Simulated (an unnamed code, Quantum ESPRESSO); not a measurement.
A Quantum ESPRESSO input for a self-consistent single point of the (001) slab of BiTeBr (cut from a parent of space group no. 156; 3 atoms in the cell) (DFT, PBE, plane waves, GBRV 1.5 ultrasoft (PBE) pseudopotentials):

```fortran
&CONTROL
 calculation = 'scf'
 prefix = 'scf'
 outdir = './work'
 pseudo_dir = './'
 tprnfor = .true.
 tstress = .true.
/
&SYSTEM
 ibrav = 0
 nat = 3
 ntyp = 3
 ecutwfc = 40
 ecutrho = 200
 occupations = 'smearing'
 smearing = 'gaussian'
 degauss = 0.0147
/
&ELECTRONS
 conv_thr = 1.0e-11
 mixing_beta = 0.3
/
ATOMIC_SPECIES
Bi   208.9804  bi_pbe_v1.uspp.F.UPF
Te   127.6000  te_pbe_v1.uspp.F.UPF
Br    79.9040  br_pbe_v1.4.uspp.F.UPF
ATOMIC_POSITIONS {alat}
Bi    0.0000000000    0.0000000000    2.2740509444
Te    0.0000000000    0.5773502692    2.6740801880
Br    0.5000000000    0.2886751346    1.8450540503
K_POINTS {automatic}
9 9 1  0 0 0
CELL_PARAMETERS {angstrom}
   4.3359189984     0.0000000000     0.0000000000
  -2.1679594992     3.7550160014     0.0000000000
   0.0000000000     0.0000000000    19.5946000000
```

Problem. Translate this input to the unnamed code.

Solution. This is the input that was run; spellings and numerical settings could be chosen otherwise.

Unnamed-code input:
```yaml
# BiBrTe
crystal:
  lattice:
    - [4.335919, 0.000000, 0.000000]
    - [-2.167959, 3.755016, 0.000000]
    - [0.000000, 0.000000, 19.594600]
  atoms:
    - { symbol: Bi, position_ang: [0.000000, 0.000000, 9.860101] }
    - { symbol: Te, position_ang: [-0.000002, 2.503345, 11.594595] }
    - { symbol: Br, position_ang: [2.167962, 1.251671, 8.000005] }
kpoints:
  mp_grid: { grid: [9, 9, 1] }
hamiltonian:
  xc: pbe
  pseudopotentials: { kind: paw }
scf:
  occupations: { method: gaussian, width: 0.0147 Ry }
output:
  forces: true
  eigenvalues: true
  stress: true
```

Basis settings and potentials, where a program has them, do not carry over. This input uses DFT, PBE, plane waves, default PAW files. The width in Ry is rounded to four decimals.

The starting cell comes from a database of computed structures (which also holds hypothetical and non-ambient phases and stackings), without a prior relaxation at this level. The slab is cut from that crystal, and its faces are unrelaxed. Its lattice was rescaled in the plane by a random factor within 2.5 % of one.
